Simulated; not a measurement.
What biaxial strain +0.86 %, plane normal [110], relaxed out of plane does to ZrN

The parent structure is ZrN in the rock salt structure (space group Fm-3m, No. 225; a = 4.596 Å; relaxed with 0.1 eV smearing). Axes: x, y, z lie along the cube axes.

Modification: tensile biaxial strain of 0.86 % in the plane normal to [110], as in epitaxy on a mismatched substrate; the out-of-plane cell vector and the atoms relax.

All numbers come from PBE (PAW; 420 eV plane waves; no spin-orbit coupling), earlier PAW set. k-mesh 22×22×22 (Γ-centred); smearing 0.1 eV (Fermi–Dirac).

The volume per atom goes up by 0.14 Å³ (12.13 Å³ → 12.27 Å³) and the space group changes from Fm-3m (No. 225) to Immm (No. 71). The shortest interatomic distance grows by 0.003 Å to 2.301 Å and the energy rises by 2.7 meV/atom. The pressure (mean of the normal stresses, compression positive) goes from zero to -2.7 GPa and the band gap stays zero. The out-of-plane strain comes out as -0.60 % and the ratio −ε⊥/ε∥ is 0.70. The mean in-plane stress (compression positive) is -4.0 GPa.

A biaxial case was relaxed in a doubled cell and then solved in the primitive one. No phonon test of stability was made. The final runs are not spin-polarised. An odd electron count without spin: ZrN.
